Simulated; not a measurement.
The starting structures come from a database of crystals and need not be the phases stable at ambient conditions.

By PBEsol, the system below comes out a metal.

Consider the following.

```
PdTi
1.0
    2.77509     0.00000     0.00000
    0.00000     4.57045     0.00000
    0.00000     0.00000     4.87578
Ti Pd
2 2
Direct
  0.00000   0.25000   0.70248
  0.00000   0.75000   0.29752
  0.50000   0.25000   0.18660
  0.50000   0.75000   0.81340
```

Space group of this cell: Pmma. The cell is taken as given; by PBEsol its mean pressure is -3.9 GPa.

The current runs along the normal of the first two printed vectors. All runs by the program, plane waves and PAW, without spin-orbit coupling; the base is PBEsol.

| run | mean pressure (GPa) | G/A, both spins (10¹⁵ S/m²) |
|---|---|---|
| base | -3.9 | 0.80 |
| all lengths scaled by 0.98 | 7.2 | (withheld) |
| all lengths scaled by 1.02 | -12.1 | 0.76 |
| lengths across the current scaled by 0.98, ions clamped | 3.3 | 0.80 |
| lengths across the current scaled by 1.02, ions clamped | -9.7 | 0.82 |
| lengths along the current scaled by 0.97, ions clamped | 1.3 | 0.89 |
| lengths along the current scaled by 1.03, ions clamped | -8.1 | (withheld) |

Task: Complete the blanks.

Result: 
- all lengths scaled by 0.98, G/A, both spins (10¹⁵ S/m²): 0.86
- lengths along the current scaled by 1.03, ions clamped, G/A, both spins (10¹⁵ S/m²): 0.74
